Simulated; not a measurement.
Start of a relaxation of Pt(Al,Ga) alloy cell AlGa7Pt8 (FeSi (B20) type start), prepared with a machine-learned potential:

```yaml
crystal:
  lattice:
    - [4.97189, 4.97186, 4.97002]
    - [-4.96832, 4.96855, -4.97028]
    - [-4.97177, -4.97212, 4.97015]
  atoms:
    - { symbol: Pt, position: [0.49946, 0.39652, 0.24890] }
    - { symbol: Pt, position: [0.50036, 0.90016, 0.74808] }
    - { symbol: Pt, position: [0.99588, 0.90286, 0.25280] }
    - { symbol: Pt, position: [0.99945, 0.39764, 0.74648] }
    - { symbol: Pt, position: [0.59863, 0.34561, 0.59491] }
    - { symbol: Pt, position: [0.60301, 0.85826, 0.10716] }
    - { symbol: Pt, position: [0.09870, 0.84746, 0.59774] }
    - { symbol: Pt, position: [0.09869, 0.35094, 0.09784] }
    - { symbol: Pt, position: [0.74914, 0.75011, 0.65209] }
    - { symbol: Pt, position: [0.74888, 0.24583, 0.15436] }
    - { symbol: Pt, position: [0.24485, 0.24930, 0.64839] }
    - { symbol: Pt, position: [0.25399, 0.75474, 0.15211] }
    - { symbol: Pt, position: [0.14806, 0.49520, 0.49837] }
    - { symbol: Pt, position: [0.15605, 0.00036, 0.00439] }
    - { symbol: Pt, position: [0.65218, 0.00618, 0.49585] }
    - { symbol: Pt, position: [0.65082, 0.50014, 0.99912] }
    - { symbol: Ga, position: [0.49994, 0.59874, 0.75085] }
    - { symbol: Al, position: [0.49939, 0.09695, 0.24926] }
    - { symbol: Ga, position: [0.99880, 0.09631, 0.74875] }
    - { symbol: Ga, position: [0.99971, 0.59895, 0.24916] }
    - { symbol: Ga, position: [0.40166, 0.65120, 0.40094] }
    - { symbol: Ga, position: [0.40110, 0.14980, 0.90089] }
    - { symbol: Al, position: [0.90485, 0.15509, 0.40488] }
    - { symbol: Ga, position: [0.90068, 0.65088, 0.90043] }
    - { symbol: Ga, position: [0.24869, 0.24827, 0.34729] }
    - { symbol: Ga, position: [0.25161, 0.75095, 0.84849] }
    - { symbol: Ga, position: [0.74985, 0.75083, 0.35034] }
    - { symbol: Ga, position: [0.74935, 0.25012, 0.84999] }
    - { symbol: Ga, position: [0.84704, 0.49740, 0.49889] }
    - { symbol: Ga, position: [0.85126, 0.00196, 0.00171] }
    - { symbol: Ga, position: [0.34793, 0.00033, 0.49883] }
    - { symbol: Ga, position: [0.34997, 0.50089, 0.00070] }
```

The numbers are results of PBE (plane waves to 420 eV, PAW), not measurements. Spin–orbit coupling is left out. Its k-point mesh 5×5×5, Fermi–Dirac width 0.05 eV.

Held fixed: nothing of the cell; free forces relaxed under 0.03 eV/Å.

### Question
What does it relax into, and how much energy is released?

### Answer
The energy falls by 0.195 eV, and the end has space group P1.

```yaml
crystal:
  lattice:
    - [4.96499, 4.96591, 4.96512]
    - [-4.96176, 4.96257, -4.96502]
    - [-4.96390, -4.96581, 4.96392]
  atoms:
    - { symbol: Pt, position: [0.50029, 0.39831, 0.25064] }
    - { symbol: Pt, position: [0.50148, 0.89729, 0.74857] }
    - { symbol: Pt, position: [0.99741, 0.89981, 0.25127] }
    - { symbol: Pt, position: [0.99993, 0.39599, 0.74840] }
    - { symbol: Pt, position: [0.60033, 0.34954, 0.59948] }
    - { symbol: Pt, position: [0.60092, 0.85451, 0.10322] }
    - { symbol: Pt, position: [0.10385, 0.85129, 0.60269] }
    - { symbol: Pt, position: [0.10239, 0.35345, 0.10228] }
    - { symbol: Pt, position: [0.75177, 0.75052, 0.64846] }
    - { symbol: Pt, position: [0.74910, 0.24734, 0.15222] }
    - { symbol: Pt, position: [0.24640, 0.24808, 0.64525] }
    - { symbol: Pt, position: [0.25170, 0.75394, 0.14882] }
    - { symbol: Pt, position: [0.14543, 0.49623, 0.49903] }
    - { symbol: Pt, position: [0.15189, 0.00144, 0.00293] }
    - { symbol: Pt, position: [0.64979, 0.00324, 0.49696] }
    - { symbol: Pt, position: [0.64726, 0.49907, 0.99972] }
    - { symbol: Ga, position: [0.49981, 0.59193, 0.74938] }
    - { symbol: Al, position: [0.50034, 0.09517, 0.25044] }
    - { symbol: Ga, position: [0.00061, 0.09229, 0.74977] }
    - { symbol: Ga, position: [0.99943, 0.59254, 0.24968] }
    - { symbol: Ga, position: [0.40769, 0.65869, 0.40708] }
    - { symbol: Ga, position: [0.40796, 0.15660, 0.90765] }
    - { symbol: Al, position: [0.90518, 0.15577, 0.40614] }
    - { symbol: Ga, position: [0.90695, 0.65685, 0.90772] }
    - { symbol: Ga, position: [0.24936, 0.25002, 0.34272] }
    - { symbol: Ga, position: [0.25086, 0.75018, 0.84282] }
    - { symbol: Ga, position: [0.75012, 0.75131, 0.34346] }
    - { symbol: Ga, position: [0.75028, 0.25001, 0.84380] }
    - { symbol: Ga, position: [0.84240, 0.49816, 0.50018] }
    - { symbol: Ga, position: [0.84388, 0.00037, 0.00081] }
    - { symbol: Ga, position: [0.34266, 0.99974, 0.49888] }
    - { symbol: Ga, position: [0.34253, 0.50033, 0.99952] }
```
